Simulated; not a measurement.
## Effective masses and thermopower of MgSe under load (space group R-3m)

```yaml
crystal:
  lattice:
    - [-0.04265, 2.69459, 2.69459]
    - [2.69459, -0.04265, 2.69459]
    - [2.69459, 2.69459, -0.04265]
  atoms:
    - { symbol: Mg, position: [0.00000, 0.00000, 0.00000] }
    - { symbol: Se, position: [0.50000, 0.50000, 0.50000] }
```

Level of theory: PBEsol with spin-orbit coupling, rigid bands (plane waves, PAW). Condition of this run: uniaxial stress along [111] of 2 GPa (compression positive) (the target of the relaxation). How the cell was made: cell and atoms relaxed with PBEsol, then loaded as said.

```json
{
  "band_gap": "1.55 eV",
  "electron conductivity mass (300 K, dilute)": "0.29 mₑ",
  "hole conductivity mass (300 K, dilute)": "0.56 mₑ",
  "effective density of states N_c (300 K)": "1.3e19 cm⁻³",
  "effective density of states N_v (300 K)": "1.6e19 cm⁻³",
  "density_of_states_mass_electrons": "0.64 mₑ",
  "density_of_states_mass_holes": "0.73 mₑ",
  "Seebeck coefficient, n-type 1e19 cm⁻³, 300 K": "-241 μV/K",
  "best n-type power factor at 300 K for τ = 10 fs (along a cubic axis; densities from 1e16 to 1e21 cm⁻³ tried, whether or not they can be reached)": "7.0 μW/(cm·K²) at 3e19 cm⁻³",
  "Seebeck coefficient, p-type 1e19 cm⁻³, 300 K": "279 μV/K"
}
```

Rigid bands; masses and Seebeck coefficients take one relaxation time τ for all states and one kind of carrier; polarons and phonon drag are left out. The conductivity masses come from the conductivity averaged over directions; under this load holes are much lighter along [111] than across it.
